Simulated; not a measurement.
Total energies of slabs of the (110) face of NiAl (11.831 Å² a face), relaxed in the 1x1 cell at growing thickness on one mesh; they count from the potentials' own zero. For a series of one composition E(N) = N·e + 2γA once the faces are apart.

Calculation: PBE (plane waves to 420 eV, PAW).

```tsv
slab	atoms N	E (eV)
4 atoms	4	-12754.663
6 atoms	6	-19133.276
8 atoms	8	?
10 atoms	10	-31890.330
12 atoms	12	-38268.861
14 atoms	14	-44647.379
24 atoms	24	-76540.036
```

**Question.** Fit a straight line y = a·x + b by least squares to the 6 complete rows (x: atoms N; y: E (eV)).

**Answer.** the means are x̄ = 11.6666667 and ȳ = -37205.75750; Σ(x − x̄)² = 251.33 and Σ(x − x̄)(y − ȳ) = -801569.085, so a = -3189.26692 and b = ȳ − a·x̄ = 2.3565. The largest residual is 0.0481. The slope estimates the bulk energy an atom on this mesh, and γ = b/2A = 1.60 J/m² (1 eV/Å² = 16.02 J/m²); the thickest slab against a separate bulk run gives 1.57 J/m².

**Question.** What does the line predict for the withheld row, 8 atoms, and what did the calculation give?

**Answer.** the line gives -25511.779; the calculation gave -25511.806, a miss of -0.027, far more than rounding. The 4-atom slab is too thin for the linear law: it lies above the line through the thicker slabs and tilts the fit.
